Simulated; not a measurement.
Starting geometry of a relaxation of a model of amorphous B40C8H12, as a machine-learned potential (CHGNet) left it. It is a model cell: composition and starting density were chosen by hand, and all elements were melted together.

```xyz
60
Lattice="7.9301 0.0000 0.0000 0.0000 7.9301 0.0000 0.0000 0.0000 7.9301" Properties=species:S:1:pos:R:3 pbc="T T T"
B      6.3487     7.2093     3.0549
B      1.0459     3.4305     5.5883
B      0.6373     4.6524     3.0797
B      6.8634     6.9918     4.5928
B      1.9711     6.8722     2.3243
B      2.1516     2.7692     0.1881
B      2.5403     2.7276     6.1141
B      2.7322     7.9181     1.0104
B      5.2330     7.8883     4.4257
B      6.0288     4.2321     4.4770
B      3.1391     5.4396     1.8874
B      0.0011     0.9187     7.0319
B      6.3491     2.4622     4.8154
B      4.3102     4.0712     4.2003
B      4.9075     3.8780     7.0528
B      6.0393     6.8681     6.0388
B      7.8733     0.3153     3.6293
B      2.7587     1.2628     7.1452
B      6.9798     5.4479     5.4390
B      0.6419     5.9308     4.3710
B      1.6332     5.8125     7.3993
B      2.1092     7.4555     7.3257
B      2.1231     2.2485     4.3131
B      0.9008     5.1973     5.9155
B      5.5859     4.3222     2.8791
B      2.4222     4.4049     6.6498
B      2.3502     4.4988     0.4837
B      0.0027     2.0113     4.2856
B      4.9089     1.6229     4.6656
B      1.0829     7.0763     0.7557
B      4.6423     7.3038     2.9537
B      1.3478     0.6417     4.7358
B      7.7130     4.1350     6.6664
B      6.9626     5.4724     3.5772
B      7.5296     2.4080     6.1304
B      3.8322     3.9081     5.8273
B      6.2046     3.6538     6.0737
B      7.1605     0.4152     1.9344
B      1.3640     5.3942     1.5376
B      6.5099     7.7716     7.4039
C      3.6592     2.5839     4.7496
C      3.9400     4.3786     2.7410
C      0.9528     3.2795     3.8847
C      1.2616     7.2985     3.7323
C      2.9431     1.5951     1.0356
C      1.4071     0.5032     6.3747
C      3.5632     6.9980     1.9446
C      7.6625     0.0325     0.4781
H      4.1497     7.1381     4.2162
H      3.8982     1.0276     6.8530
H      3.5293     3.4116     2.4146
H      3.9794     1.8339     1.2605
H      7.5973     4.3404     7.8402
H      4.9072     4.0581     0.2798
H      4.9572     6.4367     6.3290
H      0.9940     2.6346     0.4845
H      2.3442     1.7492     1.9514
H      5.4689     0.1792     7.8964
H      6.1439     3.5800     2.1278
H      6.6311     1.4998     1.8960
```

Method: PBE, scalar-relativistic without spin-orbit coupling (plane waves to 420 eV, PAW). Sampling: one k-point at (1/4, 1/4, 1/4); Fermi-Dirac width 0.05 eV; no spin polarisation. The cell is held.

Neighbours within B-B 2.08 Å, B-C 1.94 Å, B-H 1.42 Å, C-C 1.82 Å, C-H 1.32 Å, H-H 0.90 Å count as bonded.

Problem. What does the relaxation do?

Solution. The energy falls by 76 meV/atom in 23 steps, and the largest force component goes from 1.64 to 0.029 eV/Å. Self-consistency was reached. Stress components of up to 6.5 GPa stay. Mean coordination at one set of cut-offs (metal atoms count anions alone where O, N, F or Cl are present): B 5.38 to 5.42, C 4.25 to 4.25, H 1.08 to 1.08.

Problem. Which 6 atoms move most, and how (Å, apart from the cell's own change and a common shift)?

Solution. 
| atom | dx | dy | dz |
|---|---|---|---|
| H56 | 0.40 | 0.76 | -0.27 |
| H54 | 0.48 | 0.73 | -0.07 |
| B26 | 0.81 | -0.04 | 0.34 |
| B15 | 0.06 | 0.80 | -0.02 |
| H51 | 0.32 | 0.15 | -0.53 |
| B21 | 0.31 | -0.20 | -0.44 |
